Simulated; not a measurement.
Start from a 16-atom supercell of AlP in the zinc blende structure (space group F-43m, No. 216; a = 5.507 Å) at its relaxed geometry.

(Cell as relaxed with PBE.)

Levels (PAW, earlier PAW set): PBE (420 eV, without spin-orbit coupling); PBEsol (420 eV, no SOC).

Each level relaxes its own structure.

Perturbation: one H atom is added in an open site, starting 2.25 Å from the nearest host atom, atoms relaxed at fixed cell, starting from a slightly rattled geometry.

```csv
quantity,PBE,PBEsol
final site of the added atom,1 Al at 1.94 Å,?
largest displacement of a host atom from its site in the perfect cell,0.09 Å,?
pressure,0.2 GPa,?
```

Question: What does PBEsol give?

Answer: 
- final site of the added atom, PBEsol: 1 Al at 2.02 Å
- largest displacement of a host atom from its site in the perfect cell, PBEsol: 0.07 Å
- pressure, PBEsol: 0.1 GPa

Both levels leave the H atom beside one Al atom, at slightly different distances. Neither level is exact; PBEsol is the comparison here, not a measurement.

The cell is small, so the values are those of an ordered compound at a high defect concentration; dilute-limit values will differ. A case with no gap was solved on a k-mesh chosen for an insulator, which is coarse for it. Seeded moments were not kept for H interstitial (started 2.25 Å from the nearest host atom) and H interstitial (started 2.23 Å from the nearest host atom).
